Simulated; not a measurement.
Amorphous indium oxide (In28O42), 70 atoms at 6.20 g/cm³, one PBE-relaxed geometry, zone centre. Methods: PBE, scalar-relativistic without spin-orbit coupling; HSE06, scalar-relativistic without spin-orbit coupling. Plane waves to 420 eV (r2SCAN 500 eV); exact exchange is cut at the cell's faces. At PBE the levels at the filled edge of the gap are localised (band-tail or defect states). All rungs ran without spin polarisation.

The cell was made by melting and quenching with the CHGNet potential and then relaxed with DFT. O atoms were pushed apart under 1.9 Å during the dynamics, to hinder bonds among them. It is the lowest in DFT energy of 2 quenches. It is a model cell: composition and starting density were chosen by hand, and all elements were melted together. No dispersion term was used. Its density started from a set value of 6.20 and ended at 6.20 g/cm³. The simulated quench (nominally 350 K/ps over its main leg) is rapid and tends to freeze in more defects than a deposited or slowly cooled glass has. One small periodic cell is one sample of the glass; other quenches scatter about these values. The volume was held where the preparation left it, at a PBE pressure of -1.0 GPa (tension). Stress components on the final sampling reach 2.4 GPa.

The relaxation ran on the zone centre alone. At PBE the level gap is 0.43 eV on a 2×2×2 Γ-centred mesh, and the spacing at the zone centre alone 0.43 eV.

What zone-centre spacing does HSE06 give, roughly?

1.79 eV (+1.36 eV against PBE).

The highest filled and the lowest empty state spread over these numbers of atoms (participation numbers): PBE: 7.5 and 64.8; HSE06: 6.6 and 64.5.
